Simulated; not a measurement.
Functionals compared on a constructed model of the (0001) surface of hcp Re, a pseudomorphic layer of Rh in the host's stacking (bottom of the slab: a bare face, its two planes held), in the program (plane waves, PAW). The structure was relaxed with PBE; the other rows are single points on it. Cutoff 420 eV (500 eV for r2SCAN).

Set-up: 7 atoms, 13.8 Å thick at the start; mesh 15x15x1; 0.1 eV smearing; dipole correction on; 2 atoms held, the rest relaxed; symmetry of the start imposed; no spin, no spin-orbit, no U. It is one candidate, not shown to be the stable structure of the face. These notes are the PBE run's.

```
functional  work function of the top face (eV)          rough cost of the single point
----------  ----------------------------------  --------------------------------------
PBE                                       4.45                                       –
RPBE                                      4.25  about 30 core-seconds (a rough figure)
r2SCAN                                       ?                 roughly 50 core-seconds
```

Task: Some entries are withheld; supply them.

Result: 
- r2SCAN, work function of the top face (eV): 4.35

The program is a code for electronic structure.
